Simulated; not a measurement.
Subject: the formation energy of CsC16 (C2/m) from the elements. Reaction: Cs (bcc) + 16 C (graphite) → CsC16 (C2/m). Negative: the products are lower in energy. The value is per atom of the solid.

CsC16 (C2/m), 17 atoms in the cell; this is a structure built by hand that this text hasn't matched to a measured one, k-point mesh 8×8×4 on the run's own vectors.
```yaml
crystal:
  lattice:
    - [-4.28332, 2.47291, -0.00199]
    - [-4.28332, -2.47291, -0.00199]
    - [-1.42353, 0.00000, 9.35441]
  atoms:
    - { symbol: C, position: [0.49929, 0.99923, 0.99525] }
    - { symbol: C, position: [0.66593, 0.16589, 0.99529] }
    - { symbol: C, position: [0.39368, 0.89364, 0.63648] }
    - { symbol: C, position: [0.56034, 0.06028, 0.63649] }
    - { symbol: C, position: [0.49898, 0.49898, 0.99690] }
    - { symbol: C, position: [0.66594, 0.66594, 0.99529] }
    - { symbol: C, position: [0.39390, 0.39390, 0.63491] }
    - { symbol: C, position: [0.56032, 0.56032, 0.63659] }
    - { symbol: C, position: [0.99924, 0.99924, 0.99519] }
    - { symbol: C, position: [0.16567, 0.16567, 0.99685] }
    - { symbol: C, position: [0.89363, 0.89363, 0.63644] }
    - { symbol: C, position: [0.06059, 0.06059, 0.63485] }
    - { symbol: C, position: [0.99923, 0.49929, 0.99525] }
    - { symbol: C, position: [0.16589, 0.66593, 0.99529] }
    - { symbol: C, position: [0.89364, 0.39368, 0.63648] }
    - { symbol: C, position: [0.06028, 0.56034, 0.63649] }
    - { symbol: Cs, position: [0.77996, 0.77996, 0.31587] }
```

Cs (bcc, Im-3m), 1 atom in the cell, k-point mesh 14×14×14 on the run's own vectors. Conventional cell: a = b = c = 6.040 Å, α = β = γ = 90.00°.

C (graphite, P6₃/mmc), 4 atoms in the cell, k-point mesh 18×18×6 on the run's own vectors. Conventional cell: a = b = 2.4650 Å, c = 6.7419 Å, α = β = 90.00°, γ = 120.00°.

Plane-wave PAW calculations with the program, its default PAW set, cutoff 420 eV, 500 eV for r2SCAN. The structures are at rest with PBE+D3(BJ); other levels are single points on them. Neutral cells; Fermi-Dirac smearing of at most 0.10 eV in the solids, energies taken to zero width. The lattices are those relaxed with PBE+D3(BJ), so at other levels the solids can be strained, which adds to the spread. Larger cells are relaxed on a coarser mesh till forces fall under 0.03 eV/Å, which some starts already meet. A dispersion term (D3(BJ), or D4 for r2SCAN) was computed beside these levels and is taken off wherever the name lacks it. Nuclei at rest; no vibrational terms. No structure search was made; lower ones may exist. Spin-orbit coupling is left out.

Estimate the value that PBE returns for this input.

-0.04 eV/atom, for Cs (bcc) + 16 C (graphite) → CsC16 (C2/m).

List the value at the remaining levels and say how far they part.


```tsv
Functional	value (eV/atom)	less PBE
PBE+D3(BJ)	-0.01	0.03
r2SCAN+D4	-0.03	0.01
```

The levels span 0.03 eV/atom, from PBE (-0.04) to PBE+D3(BJ) (-0.01).
